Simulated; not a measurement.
## Response to strain in Co

The reference is Co in the hcp (Mg type) structure (space group P6_3/mmc, No. 194; ferromagnetic; relaxed with 0.1 eV smearing).

```
Co
1.0
    2.45626     0.00000     0.00000
   -1.22813     2.12718     0.00000
    0.00000     0.00000     3.97213
Co
2
Direct
  0.33333   0.66667   0.75000
  0.66667   0.33333   0.25000
```

Cartesian axes are those of the cell as printed.

Strains are applied to the cell and any free atomic positions relax; under biaxial strain the out-of-plane vector relaxes too; under stress the whole cell relaxes.

Level of theory: PBEsol/PAW, no SOC.

| variant | volume per atom | space group | largest site moment |
|---|---|---|---|
| base | 10.38 Å³ | P6_3/mmc (No. 194) | 1.63 μB |
| biaxial strain +1.66 %, plane normal [001], relaxed out of plane | ? | P6_3/mmc (No. 194) | 1.65 μB |
| biaxial strain +1.91 %, plane normal [001], relaxed out of plane | ? | P6_3/mmc (No. 194) | 1.65 μB |
| uniaxial strain ε_yy = −4.00 % | 9.96 Å³ | Cmcm (No. 63) | 1.59 μB |
| uniaxial strain ε_yy = −2.00 % | 10.17 Å³ | Cmcm (No. 63) | 1.61 μB |
| tensor shear ε_xy = +0.62 % | 10.38 Å³ | P2_1/m (No. 11) | 1.63 μB |
| tensor shear ε_xy = +0.27 % | 10.38 Å³ | P2_1/m (No. 11) | 1.63 μB |
| uniaxial stress, 1 GPa compression along x | 10.36 Å³ | Cmcm (No. 63) | 1.63 μB |

Problem. Some entries are withheld; estimate them.

Solution. 
- biaxial strain +1.66 %, plane normal [001], relaxed out of plane, volume per atom: 10.62 Å³
- biaxial strain +1.91 %, plane normal [001], relaxed out of plane, volume per atom: 10.66 Å³

Only ferromagnetic order, which is also that of real hcp Co, was run. Stability under load was not tested beyond the relaxation.
